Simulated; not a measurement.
# Cost against accuracy: vacuum between outermost atoms (Å) for a (001) slab of Cd (cut from a parent of space group no. 194; 4 atoms in the cell)

```
CELL_PARAMETERS angstrom
      2.95847     0.00000     0.00000
     -1.47924     2.56211     0.00000
      0.00000     0.00000    22.82890
ATOMIC_POSITIONS crystal
  Cd 0.34081 0.67420 0.30577
  Cd 0.66956 0.34078 0.43421
  Cd 0.33082 0.66181 0.56558
  Cd 0.65882 0.32321 0.69443
```

Level of theory: PBE, PAW files (plane waves).

Base settings: kpoints.mp_grid.grid = 7 7 1; hamiltonian.xc = pbe; hamiltonian.pseudopotentials = {kind: paw} (the program's default PAW files); scf.occupations.method = gaussian; scf.occupations.width = 0.0073 Ry.

Misses are taken against the tightest run, 28.0, which need not be fully converged itself. The energy is the free energy per atom.

The count of work is k-points × plane waves × bands × iterations; it is no time, and leaves out set-up, grids and terms that scale otherwise. 

The starting cell comes from a database of computed structures (which also holds hypothetical and non-ambient phases and stackings), without a prior relaxation at this level. The slab is cut from that crystal, and its faces are unrelaxed. Its atoms were displaced at random.

The runs (vacuum between outermost atoms (Å)): 3.0 | 4.0 | 5.0 | 6.0 | 8.0 | 10.0 | 12.0 | 14.0 | 15.0 | 18.0 | 22.0 | 28.0.

Q: Which is the coarsest setting among those run that, with all tighter ones, holds the energy within 10 meV/atom of the reference, and what does it save?

A: 6.0, off by 6.9 meV/atom; it needs 0.40 of the reference's count of work.

Q: Which is the coarsest setting among those run that, with all tighter ones, holds the energy within 0.5 meV/atom of the reference, and what does it save?

A: 10.0, off by 0.14 meV/atom; its saving against the reference is no more than about a factor of 2 in the count of work.

Q: What does the step from 3.0 to 15.0 buy?

A: It takes the miss in the energy from 31 to 0.00 meV/atom, for 2.3 times the count of work.

| vacuum between outermost atoms (Å) | energy less reference (meV/atom) | largest difference in the force on any atom (eV/Å) | count of work / reference |
|---|---|---|---|
| 3.0 | -30.90 | 0.157 | 0.29 |
| 4.0 | -23.67 | 0.075 | 0.31 |
| 5.0 | -14.06 | 0.055 | 0.38 |
| 6.0 | -6.89 | 0.024 | 0.40 |
| 8.0 | -1.16 | 0.005 | 0.46 |
| 10.0 | -0.14 | 0.001 | 0.51 |
| 12.0 | -0.02 | 0.000 | 0.56 |
| 14.0 | 0.00 | 0.000 | 0.62 |
| 15.0 | 0.00 | 0.000 | 0.65 |
| 18.0 | 0.00 | 0.000 | 0.73 |
| 22.0 | 0.00 | 0.000 | 0.84 |
| 28.0 | 0.00 | 0.000 | 1.0 |

Keys are those of the program.
